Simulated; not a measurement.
Start from La₂O₃ (space group P-3m1, No. 164; a = 3.906 Å, c = 6.040 Å). Axes: x lies along a and z along c of the hexagonal cell.

Structures relaxed with the program, PBEsol, PAW, cutoff 420 eV, no spin-orbit coupling.

Base:

Simulated powder pattern, Co Kα, λ = 1.79026 Å (kinematic, ideal powder, no thermal factors, no anomalous dispersion; the 8 strongest lines at most, above 2 %, up to 2θ = 90°):

| 2θ (°) | I/Imax (%) | hkl |
|---|---|---|
| 30.69 | 29 | (100) |
| 34.48 | 27 | (002) |
| 35.31 | 100 | (011) |
| 46.82 | 27 | (012) |
| 54.56 | 33 | (110) |
| 62.31 | 26 | (103) |
| 66.16 | 26 | (112) |
| 66.68 | 17 | (201) |

After one change:

Simulated powder pattern, Co Kα, λ = 1.79026 Å (kinematic, ideal powder, no thermal factors, no anomalous dispersion; the 8 strongest lines at most, above 2 %, up to 2θ = 90°):

```
2θ (°)  I/Imax (%)
------  ----------
31.43           28
33.46           30
35.73          100
46.57           27
55.96           31
61.29           29
66.80           26
68.19           16
```

Q: What was done to the base?
(A) isotropic strain −4.99 %
(B) biaxial strain −2.31 %, plane normal [001], relaxed out of plane
(C) isotropic strain −5.33 %
(D) strain tensor (xx, yy, zz, yz, xz, xy) = (+0.27, −0.12, +0.95, −0.88, +0.68, −0.82) %

A: B, biaxial strain −2.31 %, plane normal [001], relaxed out of plane. Its volume per atom is 15.68 Å³ against 15.96 Å³, and its space group is P-3m1 (No. 164).

No phonon test of stability was made.
